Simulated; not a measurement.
```xyz
20
Lattice="4.3996 0.0000 0.0000 0.0000 6.2011 0.0000 0.0000 0.0000 21.8050" Properties=species:S:1:pos:R:3 pbc="T T T"
Zn     0.0000    -0.1106    -0.0449
Te     2.1998     1.4214     0.0204
Zn     2.1998     2.9873     2.1800
Te     0.0000     4.5280     2.1488
Zn     0.0000    -0.1203     4.3430
Te     2.1998     1.4219     4.3430
Zn     2.1998     2.9873     6.5060
Te     0.0000     4.5280     6.5372
Zn     0.0000    -0.1106     8.7310
Te     2.1998     1.4214     8.6656
Cd     2.1998     3.2102    10.8815
Se     0.0000     4.7648    10.8390
Cd     0.0000     0.1278    13.0417
Se     2.1998     1.6668    13.0732
Cd     2.1998     3.2360    15.2455
Se     0.0000     4.7791    15.2455
Cd     0.0000     0.1278    17.4493
Se     2.1998     1.6668    17.4178
Cd     2.1998     3.2102    19.6095
Se     0.0000     4.7648    19.6520
```

Calculation: PBE (plane waves to 420 eV, PAW). No spin–orbit coupling; with elements this heavy it can move edges by tenths of an eV. Its k-point mesh 6×4×1, Fermi–Dirac width 0.01 eV.

Problem. This cell holds two materials in layers. Name them, and give its gap and band alignment.

Solution. A (110) superlattice of 5 layers of ZnTe and 5 of CdSe (both in the zinc blende type), in-plane lattice that of GaSb; the cell holds Zn5Te5Cd5Se5 (CdSe held in this type, which need not be the stable form); the substrate's cell, relaxed on its own mesh, departs from cubic by 0.3 %. Offsets are the edge of CdSe less that of ZnTe.
The strain of bulk CdSe held on this lattice, in plane and along the normal is +0.42 and +0.08 %, then -0.24 %, the PBE gap of the superlattice over the mesh and listed points off it comes out as 0.47 eV and the valence offset, CdSe less ZnTe (PBE) comes out as -0.52 eV. The conduction offset, CdSe less ZnTe (PBE) is -1.05 eV and the alignment (PBE) comes out as type III (broken gap), but only just: CdSe's conduction edge falls barely below ZnTe's valence edge because PBE makes the gaps too small. With realistic gaps the pair is type II (staggered). The offsets are those of the strained bulks; confinement in the thin layers keeps the superlattice's own gap open.
